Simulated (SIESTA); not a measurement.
## SIESTA run on LiF (Fm-3m, 2 atoms in the cell): self-consistent single point

Computed with SIESTA 5.4.2 with GGA PBE, numerical atomic orbitals DZP, PseudoDojo PBE standard norm-conserving potentials (rewritten from UPF to PSML).

Input:

```
# files in the folder: Li.psml F.psml (PseudoDojo PBE standard)
SystemName  LiF
SystemLabel siesta

NumberOfAtoms                2
NumberOfSpecies              2
%block ChemicalSpeciesLabel
  1 3 Li
  2 9 F
%endblock ChemicalSpeciesLabel
LatticeConstant              2.878470 Ang
%block LatticeVectors
     0.000000000    0.707106901    0.707106901
     0.707106901    0.000000000    0.707106901
     0.707106901    0.707106901    0.000000000
%endblock LatticeVectors
AtomicCoordinatesFormat      Bohr
%block AtomicCoordinatesAndAtomicSpecies
     0.000000000    0.000000000    0.000000000  1
     3.846322098    3.846322098    3.846322098  2
%endblock AtomicCoordinatesAndAtomicSpecies

XC.functional                GGA
XC.authors                   PBE
PAO.BasisSize                DZP
PAO.EnergyShift              0.005 Ry
PAO.Polarization.NonPerturbative true
MeshCutoff                   350 Ry
%block kgrid.MonkhorstPack
    7   0   0  0.0
    0   7   0  0.0
    0   0   7  0.0
%endblock kgrid.MonkhorstPack
OccupationFunction           MP
OccupationMPOrder            0
ElectronicTemperature        0.01 eV

MaxSCFIterations             150
SCF.Mixer.Method             Pulay
SCF.Mixer.Weight             0.1
SCF.Mixer.History            6
SCF.DM.Tolerance             1.0E-04
Diag.ParallelOverK           true
WriteForces                  true
Charge.Mulliken              end
```

Log, with long lists cut:

```
reinit: Reading from file input.fdf

reinit: System Name: LiF
reinit: System Label: siesta

coor:   Atomic-coordinates input format  =     Cartesian coordinates
coor:                                            (in Bohr units)

siesta: Atomic coordinates (Bohr) and species
siesta:      0.00000   0.00000   0.00000  1        1
siesta:      3.84632   3.84632   3.84632  2        2

siesta: System type = bulk

initatomlists: Number of atoms, orbitals, and projectors:      2    19    21

siesta: ******************** Simulation parameters ****************************
redata: Spin configuration                          = none
redata: Time-Reversal Symmetry                      = T
redata: Number of Atomic Species                    =        2
redata: Mesh Cutoff                                 =   350.0000 Ry
redata: Net charge of the system                    =     0.0000 |e|
redata: Min. number of SCF Iter                     =        0
redata: Max. number of SCF Iter                     =      150
redata: SCF convergence failure will abort job
redata: SCF mix quantity                            = Hamiltonian
redata: Mix DM or H after convergence               =   F
redata: Recompute H after scf cycle                 =   F
redata: Mix DM in first SCF step                    =   T
redata: No kicks to SCF
redata: DM Mixing Weight for Kicks                  =     0.5000
redata: Require Harris convergence for SCF          =   F
redata: Harris energy tolerance for SCF             =     0.000100 eV
redata: Require DM convergence for SCF              =   T
redata: DM tolerance for SCF                        =     0.000100
redata: Require EDM convergence for SCF             =   F
redata: EDM tolerance for SCF                       =     0.001000 eV
redata: Require H convergence for SCF               =   T
redata: Hamiltonian tolerance for SCF               =     0.001000 eV
redata: Require (free) Energy convergence for SCF   =   F
redata: (free) Energy tolerance for SCF             =     0.000100 eV
redata: Using DFT-D3 dispersion                     =   F
redata: Using Saved Data (generic)                  =   F
redata: Method of Calculation                       = Diagonalization
redata: Electronic Temperature                      =   116.0452 K
redata: Number of TDED substeps                     =        3
redata: Dynamics option                             = Single-point calculation
redata: Save all siesta data in one NC              =   F
redata: ***********************************************************************

%block SCF.Mixers
  Pulay
%endblock SCF.Mixers

%block SCF.Mixer.Pulay
  # Mixing method
  method pulay
  variant stable

  # Mixing options
  weight 0.1000
  weight.linear 0.1000
  history 6
%endblock SCF.Mixer.Pulay

DM_history_depth set to one: no extrapolation allowed by default for geometry relaxation
Size of DM history Fstack: 1
Total number of electrons:    10.000000
Total ionic charge:    10.000000

* ProcessorY, Blocksize:    1  20

* Orbital distribution balance (max,min):    19    19

 Kpoints in:          196 . Kpoints trimmed:          172

siesta: k-grid: Number of k-points = 172
siesta: k-points from Monkhorst-Pack grid
siesta: k-cutoff (effective) =    10.075 Ang
siesta: k-point supercell and displacements
siesta: k-grid:     7     0     0      0.000
siesta: k-grid:     0     7     0      0.000
siesta: k-grid:     0     0     7      0.000

diag: Algorithm                                     = D&C
diag: Parallel over k                               =   F
diag: Use parallel 2D distribution                  =   F
diag: Parallel block-size                           = 20
diag: Parallel distribution                         =     1 x     1
diag: Used triangular part                          = Lower
diag: Absolute tolerance                            =  0.100E-15
diag: Orthogonalization factor                      =  0.100E-05
diag: Memory factor                                 =  1.0000

superc: Internal auxiliary supercell:     9 x     9 x     9  =     729
superc: Number of atoms, orbitals, and projectors:   1458  13851  15309

                        Single-point calculation

superc: Internal auxiliary supercell:     9 x     9 x     9  =     729
superc: Number of atoms, orbitals, and projectors:   1458  13851  15309

outcell: Unit cell vectors (Ang):
        0.000000    2.035386    2.035386
        2.035386    0.000000    2.035386
        2.035386    2.035386    0.000000

outcell: Cell vector modules (Ang)   :    2.878470    2.878470    2.878470
outcell: Cell angles (23,13,12) (deg):     60.0000     60.0000     60.0000
outcell: Cell volume (Ang**3)        :     16.8644
new_DM -- step:     1
Initializing Density Matrix...

Attempting to read DM from file... Failed...
DM filled with atomic data:

InitMesh: MESH = 30 x 30 x 30 = 27000
InitMesh: Mesh cutoff (required, used) =   350.000   450.311 Ry

stepf: Methfessel-Paxton step function
       Using Hermite-Gauss polynomials of order  0

        iscf     Eharris(eV)        E_KS(eV)     FreeEng(eV)     dDmax    Ef(eV) dHmax(eV)
   scf:    1     -866.935675     -870.027449     -870.027449  0.403518-12.779602  3.650265
   scf:    2     -870.216934     -870.126234     -870.126234  0.047681-12.874676  2.778860
   scf:    3     -870.299134     -870.258843     -870.258843  0.184316-13.216538  0.308907
   scf:    4     -870.241204     -870.253631     -870.253631  0.020836-13.441089  0.583151
   scf:    5     -870.254705     -870.258556     -870.258556  0.051637 -8.306919  0.284108
   scf:    6     -870.260836     -870.260154     -870.260154  0.020590 -8.279908  0.007469
mix: Pulay -- inversion failed, > SVD [rank/size] 3 / 5
   scf:    7     -870.260155     -870.260155     -870.260155  0.000517 -8.279275  0.000151
   scf:    8     -870.260155     -870.260155     -870.260155  0.000052 -8.279270  0.000006

SCF Convergence by DM+H criterion
max |DM_out - DM_in|         :     0.0000523866
max |H_out - H_in|      (eV) :     0.0000055948
SCF cycle converged after 8 iterations

Using DM_out to compute the final energy and forces

siesta: E_KS(eV) =             -870.2602

siesta: E_KS - E_eggbox =      -870.2602

siesta: Atomic forces (eV/Ang):
     1    0.000000    0.000000    0.000000
     2   -0.000000   -0.000000   -0.000000
   Tot   -0.000000   -0.000000   -0.000000
   Max    0.000000
   Res    0.000000    sqrt( Sum f_i^2 / 3N )
   Max    0.000000    constrained

Stress tensor Voigt[x,y,z,yz,xz,xy] (kbar):        0.41        0.41        0.41       -0.21       -0.21       -0.21
(Free)E + p*V (eV/cell)     -870.2645
Target enthalpy (eV/cell)     -870.2602

siesta: Program's energy decomposition (eV):
siesta: Ebs     =      -262.016301
siesta: Eions   =      1274.372638
siesta: Ena     =       214.400420
siesta: Ekin    =       587.215874
siesta: Enl     =      -197.916401
siesta: Eso     =         0.000000
siesta: Edftu   =         0.000000
siesta: DEna    =        -1.221370
siesta: DUscf   =         0.169790
siesta: DUext   =         0.000000
siesta: Ex      =      -187.646802
siesta: Ec      =       -10.889030
siesta: Exc     =      -198.535832
siesta: Eharris =      -870.260155
siesta: Etot    =      -870.260155
siesta: FreeEng =      -870.260155

siesta: Stress tensor (static) (eV/Ang**3):
siesta:     0.000258   -0.000132   -0.000132
siesta:    -0.000132    0.000258   -0.000132
siesta:    -0.000132   -0.000132    0.000258

siesta: Cell volume =         16.864379 Ang**3

siesta: Pressure (static):
siesta:                Solid            Molecule  Units
siesta:          -0.00000281         -0.00000281  Ry/Bohr**3
siesta:          -0.00025842         -0.00025841  eV/Ang**3
siesta:          -0.41403457         -0.41401552  kBar

mulliken: Atomic and Orbital Populations:

Species: Li
Atom  Qatom  Qorb
               1s      2s      2s      2py     2pz     2px
   1  2.448   2.010  -0.131   0.054   0.172   0.172   0.172

Species: F
Atom  Qatom  Qorb
               2s      2s      2py     2pz     2px     2py     2pz     2px
               3dxy    3dyz    3dz2    3dxz    3dx2-y2
   2  7.552   1.899  -0.009   2.072   2.072   2.072  -0.194  -0.194  -0.194
              0.004   0.004   0.007   0.004   0.007

mulliken: Qtot =       10.000

Mulliken Atomic Populations:
Atom #   charge [q] valence [e]  Species
     1     0.552078    2.447922  Li
     2    -0.552078    7.552078  F
 Total     0.000000
```

The run converged in 8 iterations.

The starting cell comes from a database of computed structures (which also holds hypothetical and non-ambient phases and stackings), without a prior relaxation at this level. Its lattice was rescaled by a random factor within 2.5 % of one. Values carry the incompleteness of an atom-centred basis.
